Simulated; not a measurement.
Consider MgSe in the rock salt structure (space group Fm-3m, No. 225; a = 5.472 Å). Axes: x, y, z lie along the cube axes.

Method: r2SCAN (plane waves to 500 eV, PAW, no spin-orbit coupling).

For the base:

```
Quantity                            Result
---------------------  -------------------
Valence-band top at Γ  0.00, 0.00, 0.00 eV
Smallest direct gap                3.44 eV
Band gap                           2.48 eV
```

Modification: tensor shear ε_xy = +1.71 % (engineering shear γ = 0.0342); the atoms relax in the strained cell.

Question: Estimate the effect on the valence-band top at Γ.

Answer: The valence-band top at Γ (three highest levels, from the VBM) changes from 0.00, 0.00, 0.00 eV to 0.00, -0.18, -0.34 eV.

Question: What does the calculation give for the smallest direct gap after the change?

Answer: The smallest direct gap drops by 0.19 eV (3.44 eV → 3.25 eV).

Question: Predict the new band gap.

Answer: The band gap drops by 0.21 eV, from 2.48 eV to 2.27 eV.

Question: Estimate the effect on the energy relative to the base.

Answer: The energy increases by 3.6 meV/atom.

No phonon test of stability was made.

The program is a code for electronic structure.
